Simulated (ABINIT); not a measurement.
# ABINIT run on K2InSbBr6 (Fm-3m, 10 atoms in the cell): self-consistent single point

Level of theory: PBEsol, norm-conserving pseudopotentials (PseudoDojo nc-sr-04 PBEsol standard) (plane waves; ABINIT 10.0.3).

The input file:

```
# K2InSbBr6, PseudoDojo nc-sr-04 PBEsol standard
pp_dirpath "./"
pseudos "K.upf, In.upf, Sb.upf, Br.upf"
acell 15.6645729319 15.6645729319 15.6645729319
rprim
         0.0000000000    0.7071067812    0.7071067812
         0.7071067812    0.0000000000    0.7071067812
         0.7071067812    0.7071067812    0.0000000000
natom 10
ntypat 4
znucl 19 49 51 35
typat 1 1 2 3 4 4 4 4 4 4
xcart
         8.7921675000    8.7921675000    8.7921675000
         2.9307225000    2.9307225000    2.9307225000
         5.8614450000    5.8614450000    5.8614450000
         0.0000000000    0.0000000000    0.0000000000
         2.8241614299    5.8614450000    5.8614450000
         8.8987285701    5.8614450000    5.8614450000
         5.8614450000    2.8241614299    5.8614450000
         5.8614450000    8.8987285701    5.8614450000
         5.8614450000    5.8614450000    2.8241614299
         5.8614450000    5.8614450000    8.8987285701
      Angstrom
ecut 1088 eV
occopt 1
nband 47
kptopt 1
ngkpt 4 4 4
nshiftk 1
shiftk 0 0 0
nstep 100
tolvrs 1.0e-10
diemac 12
prtwf 0
prtden 0
enunit 2
```

Output (repeated stretches shortened):

```
 Symmetries : space group Fm -3 m (#225); Bravais cF (face-center cubic)

 -outvars: echo values of preprocessed input variables --------
            acell      1.5664572932E+01  1.5664572932E+01  1.5664572932E+01 Bohr
           diemac      1.20000000E+01
             ecut      3.99832660E+01 Hartree
           enunit           2
              ixc     -116133
         kptrlatt        4    0    0      0    4    0      0    0    4
          kptrlen      6.26582917E+01
            natom          10
            nband          47
            ngfft          90      90      90
             nkpt           8
            nstep         100
             nsym          48
           ntypat           4
            rprim      0.0000000000E+00  7.0710678120E-01  7.0710678120E-01
                       7.0710678120E-01  0.0000000000E+00  7.0710678120E-01
                       7.0710678120E-01  7.0710678120E-01  0.0000000000E+00
          spgroup         225
           tolvrs      1.00000000E-10
            typat      1  1  2  3  4  4  4  4  4  4
             xred      7.5000000218E-01  7.5000000218E-01  7.5000000218E-01
                       2.5000000218E-01  2.5000000218E-01  2.5000000218E-01
                       5.0000000218E-01  5.0000000218E-01  5.0000000218E-01
                       2.1768302716E-09  2.1768302716E-09  2.1768302716E-09
                       7.5909000330E-01  2.4091000105E-01  2.4091000105E-01
                       2.4091000105E-01  7.5909000330E-01  7.5909000330E-01
                       2.4091000105E-01  7.5909000330E-01  2.4091000105E-01
                       7.5909000330E-01  2.4091000105E-01  7.5909000330E-01
                       2.4091000105E-01  2.4091000105E-01  7.5909000330E-01
                       7.5909000330E-01  7.5909000330E-01  2.4091000105E-01
            znucl       19.00000   49.00000   51.00000   35.00000

== DATASET  1 ==================================================================

 Real(R)+Recip(G) space primitive vectors, cartesian coordinates (Bohr,Bohr^-1):
 R(1)=  0.0000000 11.0765257 11.0765257  G(1)= -0.0451405  0.0451405  0.0451405
 R(2)= 11.0765257  0.0000000 11.0765257  G(2)=  0.0451405 -0.0451405  0.0451405
 R(3)= 11.0765257 11.0765257  0.0000000  G(3)=  0.0451405  0.0451405 -0.0451405
 Unit cell volume ucvol=  2.7179451E+03 bohr^3
 Angles (23,13,12)=  6.00000000E+01  6.00000000E+01  6.00000000E+01 degrees

 getcut: wavevector=  0.0000  0.0000  0.0000  ngfft=  90  90  90
         ecut(hartree)=     39.983   => boxcut(ratio)=   2.01871

12 -116133 2 -1 2250                          pspcod,pspxc,lmax,lloc,mmax
     nproj     2     2     2     0

12 -116133 2 -1 1940                          pspcod,pspxc,lmax,lloc,mmax
     nproj     2     2     2     0

12 -116133 3 -1 1426                          pspcod,pspxc,lmax,lloc,mmax
     nproj     2     2     2     2

12 -116133 2 -1 1098                          pspcod,pspxc,lmax,lloc,mmax
     nproj     2     2     2     0

   1.43103856E+04                                ecore*ucvol(ha*bohr**3)

_setup2: Arith. and geom. avg. npw (full set) are   32824.047   32824.027

--- !BeginCycle
solver: {iscf: 7, nstep: 100, nline: 4, wfoptalg: 0, }
tolerances: {tolvrs: 1.00E-10, }
...

     iter   Etot(hartree)      deltaE(h)  residm     vres2
 ETOT  1  -301.17837130823    -3.012E+02 8.142E-01 3.335E+04
 ETOT  2  -307.74724189810    -6.569E+00 1.227E-01 6.105E+04
 ETOT  3  -311.27121512586    -3.524E+00 6.850E-02 6.200E+03
 ETOT  4  -311.46005186708    -1.888E-01 1.020E-02 4.252E+03
 ETOT  5  -311.63187037657    -1.718E-01 8.991E-03 1.743E+03
 ETOT  6  -311.68422344405    -5.235E-02 1.365E-02 8.043E+02
   [... 10 lines left out ...]
 ETOT 17  -311.72272069527    -5.622E-11 2.854E-05 1.198E-07
 ETOT 18  -311.72272069524     3.519E-11 4.313E-05 8.678E-09
 ETOT 19  -311.72272069525    -1.558E-11 1.959E-05 7.509E-10
 ETOT 20  -311.72272069526    -3.467E-12 2.905E-05 1.758E-10
 ETOT 21  -311.72272069525     2.331E-12 1.330E-05 6.844E-11

 At SCF step   21       vres2   =  6.84E-11 < tolvrs=  1.00E-10 =>converged.

 Cartesian components of stress tensor (hartree/bohr^3)
  sigma(1 1)=  3.73373116E-05  sigma(3 2)=  0.00000000E+00
  sigma(2 2)=  3.73373116E-05  sigma(3 1)=  0.00000000E+00
  sigma(3 3)=  3.73373116E-05  sigma(2 1)=  0.00000000E+00

 ----iterations are completed or convergence reached----

 reduced coordinates (array xred) for   10 atoms
       0.750000002177      0.750000002177      0.750000002177
       0.250000002177      0.250000002177      0.250000002177
       0.500000002177      0.500000002177      0.500000002177
       0.000000002177      0.000000002177      0.000000002177
       0.759090003305      0.240910001049      0.240910001049
       0.240910001049      0.759090003305      0.759090003305
       0.240910001049      0.759090003305      0.240910001049
       0.759090003305      0.240910001049      0.759090003305
       0.240910001049      0.240910001049      0.759090003305
       0.759090003305      0.759090003305      0.240910001049
 cartesian forces (eV/Angstrom) at end:
    1     -0.00000000000000    -0.00000000000000     0.00000000000000
    2     -0.00000000000000    -0.00000000000000     0.00000000000000
    3     -0.00000000000000    -0.00000000000000     0.00000000000000
    4     -0.00000000000000    -0.00000000000000     0.00000000000000
    5     -0.05716022528304     0.00000000000000    -0.00000000000000
    6      0.05716022528304    -0.00000000000000     0.00000000000000
    7     -0.00000000000000    -0.05716022528304     0.00000000000000
    8     -0.00000000000000     0.05716022528304     0.00000000000000
    9      0.00000000000000    -0.00000000000000    -0.05716022528304
   10     -0.00000000000000    -0.00000000000000     0.05716022528304
 frms,max,avg= 2.5562830E-02 5.7160225E-02   0.000E+00  0.000E+00  0.000E+00 e/A
 length scales= 15.664572931900 15.664572931900 15.664572931900 bohr
              =  8.289334977857  8.289334977857  8.289334977857 angstroms
 Fermi (or HOMO) energy (hartree) =   0.07733   Average Vxc (hartree)=  -0.27426
 Eigenvalues (hartree) for nkpt=   8  k points:
 kpt#   1, nband= 47, wtk=  0.01563, kpt=  0.0000  0.0000  0.0000 (reduced coord)
  -1.08605   -1.08604   -1.04238   -1.04238   -1.04229   -1.04229   -1.04229   -0.50760
  -0.49156   -0.49156   -0.49156   -0.48985   -0.48985   -0.48003   -0.48003   -0.48003
  -0.47995   -0.47995   -0.47995   -0.45872   -0.45872   -0.45872   -0.45512   -0.45512
  -0.30190   -0.12951   -0.12951   -0.12951   -0.11939   -0.07233   -0.07233   -0.07233
  -0.05025   -0.05025   -0.03787   -0.03787   -0.03787   -0.03636   -0.03636   -0.03636
  -0.01950   -0.01950   -0.01950    0.07733    0.08493    0.08493    0.08493
 prteigrs : prtvol=0 or 1, do not print more k-points.

 Fermi (or HOMO) energy (eV) =   2.10425   Average Vxc (eV)=  -7.46310
 Eigenvalues (   eV  ) for nkpt=   8  k points:
 kpt#   1, nband= 47, wtk=  0.01563, kpt=  0.0000  0.0000  0.0000 (reduced coord)
 -29.55289  -29.55278  -28.36469  -28.36469  -28.36228  -28.36228  -28.36228  -13.81260
 -13.37598  -13.37598  -13.37598  -13.32939  -13.32939  -13.06236  -13.06236  -13.06236
 -13.06013  -13.06013  -13.06013  -12.48231  -12.48231  -12.48231  -12.38433  -12.38433
  -8.21501   -3.52426   -3.52426   -3.52426   -3.24880   -1.96824   -1.96824   -1.96824
  -1.36731   -1.36731   -1.03041   -1.03041   -1.03041   -0.98937   -0.98937   -0.98937
  -0.53051   -0.53051   -0.53051    2.10425    2.31115    2.31115    2.31115
 prteigrs : prtvol=0 or 1, do not print more k-points.

--- !EnergyTerms
comment             : Components of total free energy in Hartree
kinetic             :  1.41704180337945E+02
hartree             :  8.98446947685310E+01
xc                  : -8.57114088733022E+01
Ewald energy        : -1.66521068536677E+02
psp_core            :  5.26514887893850E+00
local_psp           : -2.55588931567328E+02
non_local_psp       : -4.07153357033617E+01
total_energy        : -3.11722720695255E+02
total_energy_eV     : -8.48240661072214E+03
band_energy         : -3.38310498616534E+01
...

-Cartesian components of stress tensor (GPa)         [Pressure= -1.0985E+00 GPa]
- sigma(1 1)=  1.09850145E+00  sigma(3 2)=  0.00000000E+00
- sigma(2 2)=  1.09850145E+00  sigma(3 1)=  0.00000000E+00
- sigma(3 3)=  1.09850145E+00  sigma(2 1)=  0.00000000E+00

 Calculation completed.
```

The run converged in 21 iterations.

The starting cell comes from a database of computed structures (which also holds hypothetical and non-ambient phases and stackings), without a prior relaxation at this level.

Cost on one core of a shared machine: roughly 40 min.
